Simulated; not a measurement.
BeF₂ (P3₁21, No. 152), treated with HSE06 (PAW).

Settings: plane-wave cutoff 460 eV, 6×6×6 k mesh, Fermi–Dirac smearing 0.01 eV, scalar-relativistic PAW data made under PBE.

Cell (relaxed at this level):

```
BeF2
1.0
    2.39157    -4.14232     0.00000
    2.39157     4.14232     0.00000
    0.00000     0.00000     5.23714
Be F
3 6
Direct
  0.47445   0.00000   0.33333
  0.00000   0.47445   0.66667
  0.52555   0.52555   0.00000
  0.41761   0.25962   0.20683
  0.74038   0.15799   0.54016
  0.84201   0.58239   0.87350
  0.25962   0.41761   0.79317
  0.15799   0.74038   0.45984
  0.58239   0.84201   0.12650
```

Task: What does this level give for the band gap and smallest direct gap on the k points sampled?

Result: 
* **band gap**: 10.66 eV (on the SCF k mesh) (indirect)
* **smallest direct gap on the k points sampled**: 10.84 eV

Static lattice: no zero-point or thermal effects.

It cost roughly 26 core-minutes of CPU time.
